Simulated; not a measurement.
Amorphous Si22O22C11N11H8

The cell was made by melting and quenching with the CHGNet potential and then relaxed with DFT. O and N atoms were pushed apart under 1.9 Å during the dynamics, to hinder bonds among them. The hot cell started wider than the set density and was brought back towards it in steps. It is the lowest in DFT energy of 2 quenches. It is a model cell: composition and starting density were chosen by hand, and all elements were melted together. No dispersion term was used.

Methods: PBE, scalar-relativistic without spin-orbit coupling; r2SCAN, scalar-relativistic without spin-orbit coupling; HSE06, scalar-relativistic without spin-orbit coupling. Geometry, pressure, stress and energy are those of the PBE run. Its sampling: a 2×2×2 Γ-centred mesh; Fermi-Dirac width 0.02 eV; collinear spin, started from a total moment of 1 μB (at the end a net moment of 1.0 μB, with unpaired spins of both signs, a broken-symmetry state; no other order was tried). Other functionals are single points at the zone centre (r2SCAN at 500 eV; exact exchange cut at the cell's faces), free to take moments where seeds were set. In the spin-polarised cell the level spacing at the Fermi energy can part levels of unlike spin.

- Number of atoms in the cell: 74
- Density (volume relaxed, without dispersion): 2.19 g/cm^3
- Volume per atom: 12.96 Å^3
- Pressure on a 2×2×2 Γ-centred mesh: 0.02 GPa
- Largest force and stress component on that mesh (the relaxation ran on the zone centre alone): 0.10 eV/Å and 0.1 GPa
- Level spacing at the Fermi energy on a 2×2×2 Γ-centred mesh (PBE): 0.43 eV
- Level spacing at the Fermi energy at the zone centre (PBE): 0.53 eV
- Level spacing at the Fermi energy at the zone centre (r2SCAN): 0.74 eV
- Level spacing at the Fermi energy at the zone centre (HSE06): 1.20 eV
- Net moment: 1.00 μB (unpaired spins of both signs, a broken-symmetry state)

Cut-offs for bonds: Si-Si 2.60 Å, Si-O 1.92 Å, Si-C 2.19 Å, Si-N 2.08 Å, Si-H 1.70 Å, O-O 1.58 Å, O-C 1.58 Å, O-N 1.64 Å, O-H 1.20 Å, C-C 1.78 Å, C-N 1.66 Å, C-H 1.32 Å, N-N 1.70 Å, N-H 1.26 Å, H-H 0.90 Å. Two cations that share two anions don't count as bonded, nor two that share one unless they lie closer than Si-Si 2.38 Å, Si-C 2.00 Å, C-C 1.63 Å.

| Item | Value |
|---|---|
| Mean coordination of Si | 3.95 (1 with 3, 21 with 4) |
| Mean coordination of O | 2.00 (22 with 2) |
| Mean coordination of C | 3.00 (1 with 2, 9 with 3, 1 with 4) |
| Mean coordination of N | 2.73 (3 with 2, 8 with 3) |
| Mean coordination of H | 1.00 (8 with 1) |
| Mean Si-O bond | 1.656 Å (spread 0.026 Å, 40 counted) |
| Mean Si-N bond | 1.767 Å (spread 0.045 Å, 23 counted) |

Its density started from a set value of 2.20 g/cm³. The quench (nominally 470 K/ps over its main leg) was far faster than any real one, so the model tends to hold more defects than a real film. Values belong to this one cell and scatter from quench to quench. Volume and shape were free in the relaxation.
